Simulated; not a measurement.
Effect of uniaxial strain ε_zz = +2.50 % on HfO2

Take HfO2 in the fluorite structure (space group Fm-3m, No. 225; a = 5.098 Å) as the base. Axes: x, y, z lie along the cube axes.

Perturbation: uniaxial strain ε_zz = +2.50 %, all other strain components held at zero, atoms relaxed at fixed cell.

Level of theory: PBE, PAW, cutoff 420 eV, spin-orbit coupling left out. Settings: 11×11×11 k-points, 0.05 eV Fermi–Dirac smearing.

```json
[
 {"quantity": "volume per atom", "base": "11.04 Å³", "changed": "11.31 Å³", "shift": "+0.276 Å³"},
 {"quantity": "shortest interatomic distance", "base": "2.207 Å", "changed": "2.226 Å", "shift": "+0.019 Å"},
 {"quantity": "energy relative to the base (free energy F)", "base": "0 meV/atom", "changed": "+11 meV/atom", "shift": "+11 meV/atom"},
 {"quantity": "pressure (mean of the normal stresses, compression positive)", "base": "0.00 GPa", "changed": "-5.74 GPa", "shift": "-5.74 GPa"},
 {"quantity": "band gap", "base": "3.75 eV", "changed": "3.54 eV", "shift": "-0.203 eV"},
 {"quantity": "gap character", "base": "–", "changed": "indirect, X → Γ", "shift": "–"},
 {"quantity": "electron mass", "base": "1.2 mₑ along k, 0.74 mₑ across (at X)", "changed": "0.44 mₑ along z, 1.2 mₑ across (at Γ)", "shift": "–"},
 {"quantity": "stress (xx, yy, zz, yz, xz, xy; compression positive)", "base": "–", "changed": "(-2.13, -2.13, -12.96, 0.00, 0.00, 0.00) GPa", "shift": "–"}
]
```

Final structure:

```yaml
crystal:
  lattice:
    - [0.00000, 2.54878, 2.61250]
    - [2.54878, 0.00000, 2.61250]
    - [2.54878, 2.54878, 0.00000]
  atoms:
    - { symbol: Hf, position: [0.00000, 0.00000, 0.00000] }
    - { symbol: O, position: [0.25000, 0.25000, 0.25000] }
    - { symbol: O, position: [0.75000, 0.75000, 0.75000] }
```

Cost of the whole job for the changed cell (relaxation, final SCF and bands): about 16 core-seconds (a rough figure).

With Hf present, leaving out spin-orbit coupling can change the band edges. Masses are band curvatures over ±0.01 Å⁻¹ around the edge. Along k means along the line from Γ to the band edge. Whether these cells are dynamically stable was not tested. This is not the structure that HfO2 has at room temperature and ambient pressure. k-point labels follow each cell's own Brillouin zone.
